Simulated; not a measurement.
The parent structure is PbSe in the rock salt structure (space group Fm-3m, No. 225).

```yaml
crystal:
  lattice:
    - [0.00000, 3.02042, 3.02042]
    - [3.02042, 0.00000, 3.02042]
    - [3.02042, 3.02042, 0.00000]
  atoms:
    - { symbol: Pb, position: [0.00000, 0.00000, 0.00000] }
    - { symbol: Se, position: [0.50000, 0.50000, 0.50000] }
```

Cartesian axes are those of the cell as printed.

All numbers come from LDA, without spin-orbit coupling.

Before the change:

| Item | Value |
|---|---|
| Pressure | 0.0 GPa |
| Valley order | L along ⟨111⟩ 0.05 eV; a point along ⟨110⟩, about 0.6 Å⁻¹ from Γ 0.94 eV |
| Shortest interatomic distance | 3.020 Å |

Perturbation: uniaxial strain ε_zz = +0.50 %, all other strain components held at zero, atoms relaxed at fixed cell.

Question: Estimate the effect on the pressure.

Answer: The pressure (mean of the normal stresses, compression positive) goes from zero to -0.3 GPa.

Question: Predict the new energy relative to the base.

Answer: The energy goes up by 0.3 meV/atom.

Question: Predict the new valley order.

Answer: The valley order (the lowest conduction-band minima on the path, energy above the VBM, named in the base's zone) goes from L along ⟨111⟩ 0.05 eV; a point along ⟨110⟩, about 0.6 Å⁻¹ from Γ 0.94 eV to L along [1-11] 0.06 eV; a point along [1-10], about 0.6 Å⁻¹ from Γ 0.95 eV.

Question: Estimate the effect on the shortest interatomic distance.

Answer: The shortest interatomic distance remains 3.020 Å.

With Pb present, leaving out spin-orbit coupling can change the band edges. The levels and masses belong to the bands next to the band gap. Whether these cells are dynamically stable was not tested. The final runs are not spin-polarised. The gap at L is only about as wide as the smearing (0.05 eV).
